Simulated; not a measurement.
Defect calculation: V_O+V_O in monoclinic ZrO2

Method: PBE, PAW (plane waves to 420 eV). The supercell holds 96 host sites (2×2×2 repeats of the unit cell), with a 2×2×2 shifted k-point sampling for the final energies. Sites at the start: the O(1,3-fold) site; O(2,4-fold) 2.57 Å away. Finite-size correction: monopole term and site-potential alignment. Dielectric constants: PBE linear response of the host. A cell of this size leaves errors of a few tenths of an eV.  Spin–orbit coupling is left out. Each state is the lowest found from its start.

Formation energies E_f are given with the Fermi level at the valence-band maximum. Chemical conditions: O-rich (Δμ(O) = 0.00 eV; only phases computed here count, gases as isolated molecules at 0 K); Zr-rich (Δμ(O) = -5.13 eV; only phases computed here count, gases as isolated molecules at 0 K). Reference phases: O: O2 molecule in a box.

In at least one state atoms left their starting sites on relaxation (a large move, or an atom on the emptied site), so the name describes the start.

```
charge         moment (μB)  point group  largest move off a lattice site (Å)  image correction with alignment (eV)  E_f, O-rich (eV)  E_f, Zr-rich (eV)
------  ------------------  -----------  -----------------------------------  ------------------------------------  ----------------  -----------------
+4      not spin-polarised           C1                                 2.23                                  0.44              1.43              -8.83
+2      not spin-polarised           C1                                 0.24                                 -0.02              6.38              -3.88
+1                     1.0           C1                                 0.15                                 -0.08              8.97              -1.29
0       not spin-polarised           C1                                 0.13                                  0.00             11.97               1.71
```

Point groups are those of the whole cell at tolerances of 0.03 and 0.1 Å ("near" where only the looser one holds); none is given for unsettled states.

Transition levels above the valence-band maximum: ε(+2/+1) = 2.60 eV; ε(+1/0) = 3.00 eV. With a charge missing or unsettled, these needn't be thermodynamic levels.

Flagged in the runs: a host whose relaxation on this sampling wasn't shown to rest, a strain field that reaches the edge of the cell.

All states together cost around 3 core-hours (rough).
